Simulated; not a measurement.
One thermal frame of MoSi2 (C11b type), cell Si36Mo18, with the crystal as the starting point [in the run: it stayed crystalline; mean temperature 1137 K (target 1150 K); density 6.00 g/cm³, volume +4 % from the start crystal's], 1150 K, computed (plane waves, PAW) at several levels on the same positions and k-sampling (2x2x2 mesh shifted by half a step); no spin polarisation or spin-orbit coupling.

The frame comes from MD with PBE. The base level is PBE (cutoff 420 eV), whose static pressure on this k-sampling is -1.8 GPa. On the run's last frame a denser k-mesh moved the forces by 0.040 eV/Å rms, the static pressure by 0.09 GPa and the free energy by 2 meV/atom, which is about how far such values are converged. That check is the base level's. Differences between levels on one k-sampling err less than the absolute values. Cutoffs of the other levels: 500 eV for r2SCAN, the files' default (420 eV for most) otherwise. Volume per atom 14.03 Å³.

| level | static pressure less the base's (GPa) | rms force change from the base (eV/Å) | cost |
|---|---|---|---|
| PBE | 0 | 0 | (base) |
| r2SCAN | … | … | (not compared) |

Problem. Complete the blanks.

Solution. 
- r2SCAN, static pressure less the base's (GPa): -3.4
- r2SCAN, rms force change from the base (eV/Å): 0.06

The program is a code for electronic structure.
